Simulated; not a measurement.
Results of r²SCAN (PAW) for AlB2-type AlB2.

Settings: plane-wave cutoff 560 eV, 24×24×18 k mesh (along the axes of the cell as run), Fermi–Dirac smearing 0.05 eV, scalar-relativistic PAW data made under PBE.

Shape and atoms are relaxed at each volume.

Pressure at four volumes; x = ln(V/8.454 Å³). One pressure is withheld.

```csv
V (Å³/atom),x,P (GPa)
8.116,-0.0408,8.28
8.454,0.0000,0.00
8.623,0.0198,-3.56
8.792,0.0392,?
```

Pass a parabola P(x) through the three rows shown, estimate the bulk modulus and its pressure derivative near zero pressure, and predict the withheld pressure.

Slopes between the rows: (0.00 − (8.28))/(0.0000 − (-0.0408)) = -202.94 and (-3.56 − (0.00))/(0.0198 − (0.0000)) = -179.80 GPa. Their difference over the span 0.0606 is c = 23.14/0.0606 = 381.8 GPa, so P(x) = 8.28 + (-202.94)(x − (-0.0408)) + 381.8 (x − (-0.0408))(x − (0.0000)). At the middle row B = −dP/dx = −[-202.94 + 381.8 × 0.0408] = 187.4 GPa, and B′ = dB/dP = 2c/B = 4.1. At x = 0.0392 the parabola gives -6.76 GPa; the run gives -6.79 GPa. The Birch–Murnaghan fit to the energies at all volumes has B0 = 187 GPa and B′ = 4.0.

Measured, for comparison: bulk modulus 170 ± 1 GPa (300 K, not corrected to a static lattice, Al-deficient sample, Al0.89B2; as tabulated in Loa et al. (2002), arXiv:cond-mat/0206051). Computed (rounded) less measured: bulk modulus +10 %.

Note: the bulk modulus comes from volumes at which shape and atoms were relaxed.

The program is a first-principles code.
